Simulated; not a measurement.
Amorphous Si₃₀N₄₀Co, 71 atoms at 3.04 g/cm³, one PBE-relaxed geometry, zone centre. Methods: PBE, scalar-relativistic without spin-orbit coupling; r2SCAN, scalar-relativistic without spin-orbit coupling; HSE06, scalar-relativistic without spin-orbit coupling. Plane waves to 420 eV (r2SCAN 500 eV); exact exchange is cut at the cell's faces. All three runs are spin-polarised and end at a total moment of 1 μB per cell, with absolute moments of 2.8 (PBE), 3.3 (r2SCAN) and 3.8 μB (HSE06), so some spins point against the others. None was checked for stability, so a lower spin state isn't ruled out. At PBE the levels on both sides of the zone-centre spacing are of the minority spin. At PBE the levels at both edges of the gap are localised (band-tail or defect states), and the nearest spread-out levels lie 2.2 eV apart at the zone centre. The spacing at the Fermi energy shifts with the k-mesh, so it is a value of this cell and mesh.

A CHGNet melt-quench gave the starting glass, which DFT then relaxed. N atoms were pushed apart under 1.9 Å during the dynamics, to hinder bonds among them. The hot cell started wider than the set density and was brought back towards it in steps. It is the lowest in DFT energy of 2 quenches. It is a model cell: composition and starting density were chosen by hand, and all elements were melted together. No dispersion term was used. Its density started from a set value of 3.04 and ended at 3.04 g/cm³. The quench (nominally 300 K/ps over its main leg) was far faster than any real one, so the model tends to hold more defects than a real film. One small periodic cell is one sample of the glass; other quenches scatter about these values. The volume was held where the preparation left it, at a PBE pressure of 1.3 GPa. Stress components on the final sampling reach 5.6 GPa. On a 2×2×2 Γ-centred mesh force components of up to 0.17 eV/Å stay, since the relaxation ran on the zone centre alone. Cycles of charging lowered its energy after that relaxation.

The relaxation ran on the zone centre alone. At PBE the level spacing at the Fermi energy is 0.28 eV on a 2×2×2 Γ-centred mesh, and the spacing at the zone centre alone 0.53 eV.

Q: What zone-centre spacing does r2SCAN give, roughly?

A: 0.83 eV (+0.30 eV against PBE).

Q: What zone-centre spacing does HSE06 give, roughly?

A: 1.38 eV (+0.85 eV against PBE).

The highest filled and the lowest empty state spread over these numbers of atoms (participation numbers): PBE: 7.5 and 3.0; r2SCAN: 6.1 and 2.7; HSE06: 5.1 and 8.5.
